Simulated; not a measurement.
Given:

End structure of H on the 1x1 (110) surface of bcc Mo, one in a 3x3 cell, started at the site 'hollow Mo-Mo-Mo':

```
CELL_PARAMETERS angstrom
      8.21205     0.00000     0.00000
     -2.73735     7.74239     0.00000
      0.00000     0.00000    26.00000
ATOMIC_POSITIONS crystal
  Mo 0.16667 0.16667 0.37429
  Mo 0.16667 0.50000 0.37429
  Mo 0.16667 0.83333 0.37429
  Mo 0.50000 0.16667 0.37429
  Mo 0.50000 0.50000 0.37429
  Mo 0.50000 0.83333 0.37429
  Mo 0.83333 0.16667 0.37429
  Mo 0.83333 0.50000 0.37429
  Mo 0.83333 0.83333 0.37429
  Mo 0.00000 0.00000 0.45665
  Mo 0.00000 0.33333 0.45665
  Mo 0.00000 0.66667 0.45665
  Mo 0.33333 0.00000 0.45665
  Mo 0.33333 0.33333 0.45665
  Mo 0.33333 0.66667 0.45665
  Mo 0.66667 0.00000 0.45665
  Mo 0.66667 0.33333 0.45665
  Mo 0.66667 0.66667 0.45665
  Mo 0.16678 0.16656 0.54331
  Mo 0.16647 0.50013 0.54353
  Mo 0.16635 0.83317 0.54332
  Mo 0.50016 0.16699 0.54332
  Mo 0.50076 0.50036 0.54319
  Mo 0.50005 0.83328 0.54324
  Mo 0.83320 0.16686 0.54353
  Mo 0.83308 0.50025 0.54313
  Mo 0.83297 0.83258 0.54319
  Mo 0.00146 0.99992 0.62667
  Mo 0.99837 0.33497 0.62617
  Mo 0.00034 0.66739 0.62596
  Mo 0.33552 0.99781 0.62562
  Mo 0.33341 0.33187 0.62667
  Mo 0.33329 0.66661 0.62569
  Mo 0.66672 0.00005 0.62569
  Mo 0.66594 0.33300 0.62596
  Mo 0.66733 0.66601 0.62550
  H  0.11715 0.21618 0.66871
```

Model: 37-atom slab, 6.5 Å thick at the start under the adsorbate (thin: gaps and levels are the slab's own), 4x4x1 mesh, Fermi-Dirac 0.1 eV, dipole correction, 18 atoms held, the rest relaxed; held to the start's symmetry, so lower structures may exist; no spin, no spin-orbit, no U, no dispersion correction. At the end it is bonded to 3 Mo. In PBE it is, or lies within 0.03 eV of, the lowest of the starts that converged.

A negative adsorption energy means that the adsorbate is more stable on the surface than in its reference.

Q: Give the adsorption energy against ½ H2(g) at the level PBE.

A: -0.73 eV

Q: Give the change of the work function at the level PBE.

A: About 0.01 eV, so nearly none: a change this small is within the error of so thin a slab, and its sign isn't settled.

Q: What work function of the top face does PBE give?

A: 4.60 eV

Q: What is the computed change of the step from the bottom to the top vacuum level, against the clean slab (PBE)?

A: About 0.02 eV, so nearly none: like the change of the work function, it is within the error of so thin a slab.
